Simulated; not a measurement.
Base system: BeSe in the zinc blende structure (space group F-43m, No. 216; a = 5.129 Å). Axes: x, y, z lie along the cube axes.

Modification: biaxial strain −1.41 %, plane normal [001], relaxed out of plane (Cartesian); in-plane vectors clamped, the third vector and the atoms free.

Levels (PAW): PBEsol (420 eV, spin-orbit coupling left out); r2SCAN (500 eV, no SOC); HSE06 (420 eV, scalar-relativistic without spin-orbit coupling).

One geometry, relaxed with PBEsol, under each level:

```tsv
level	band gap	lowest conduction level above the VBM at special points	electron mass	pressure
PBEsol	2.32 eV	X 2.32 eV; M 2.50 eV; S 3.79 eV; S₀ 3.79 eV	0.82 mₑ along k, 0.26 mₑ across (at X)	1.40 GPa
r2SCAN	___	___	0.82 mₑ along k, 0.26 mₑ across (at X)	___
HSE06	3.29 eV	X 3.29 eV; M 3.48 eV; S 4.81 eV; Γ 5.61 eV	–	–
```

### Question
Give the withheld r2SCAN results.

### Answer

- r2SCAN, band gap: 2.93 eV
- r2SCAN, lowest conduction level above the VBM at special points: X 2.93 eV; M 3.13 eV; S 4.41 eV; S₀ 4.41 eV
- r2SCAN, pressure: 3.11 GPa

Single points use the geometry relaxed with PBEsol. Their cutoffs differ, which shifts pressures a little. HSE06 was sampled on its mesh, a few special points and the semilocal edge points, so its gap is an upper bound. Masses are band curvatures over ±0.01 Å⁻¹ around the edge. Along k means along the line from Γ to the band edge. Stability against distortions was not tested. k-point labels follow each cell's own Brillouin zone.
